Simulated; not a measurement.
For PbTe started from the Pnma structure mp-1079574 (No. 62), which relaxes to essentially the rock-salt structure under both LDA and PBEsol, LDA (plane waves, PAW) gives:

* **bulk modulus B0**: 48.9 GPa
* **cohesive energy**: 3.89 eV/atom
* **band gap**: 0.57 eV

### Question
What does PBEsol (PAW) give for the same quantities?

### Answer

- bulk modulus: 44.9 GPa (decreases by 8.2 %)
- cohesive energy: 3.45 eV/atom (falls by 0.44 eV/atom)
- band gap: 0.65 eV (increases by 0.08 eV)

Changes are worked out from the printed values.

Unless a cell is named, each level is at its own relaxed cell (LDA 32.47, PBEsol 33.44 Å³/atom).

Levels without +SOC leave out spin–orbit coupling, which shifts energies and cells of such heavy elements.

Levels without +SOC have no spin–orbit coupling; where heavier elements are present it shifts gaps, mostly down, and can invert bands. Density-functional gaps are differences of (generalised) Kohn–Sham levels.

Caveats: the bulk modulus is −V dP/dV from two relaxed cells at ±2 % in volume (LDA, PBEsol); the relaxation could not lower the start's symmetry, so the cell can be a saddle point above a distorted one (LDA, PBEsol). The program's density-functional and Hartree–Fock values are scalar-relativistic unless marked +SOC, with PAW data made under PBE.

A start named mp-… is a Materials Project structure, which can be a computed phase never made.
